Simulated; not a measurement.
## A computed series for K: element substitutions

Consider K in the bcc (W type) structure (space group Im-3m, No. 229; a = 5.2123 Å).

Each row replaces one element on all its sites; cell and atoms are relaxed.

Levels (PAW): PBEsol (420 eV, no SOC); r2SCAN (500 eV, no SOC).

Pressures by level, all at the geometries relaxed with PBEsol:

```csv
case,PBEsol,r2SCAN
base,0.0 GPa,0.3 GPa
K → La,0.0 GPa,(withheld)
K → H,0.0 GPa,(withheld)
K → Ca,0.0 GPa,(withheld)
```

### Question
Some entries are withheld; estimate them.

### Answer

- K → La, r2SCAN: 2.8 GPa
- K → H, r2SCAN: 0.4 GPa
- K → Ca, r2SCAN: 1.3 GPa

Single points use the geometry relaxed with PBEsol. Their cutoffs differ, which shifts pressures a little. No phonon test of stability was made. For La in this form, whether it has been made was not checked. The final runs are not spin-polarised. This is not the structure that La has at room temperature and ambient pressure. This is not the structure that Ca has at room temperature and ambient pressure.
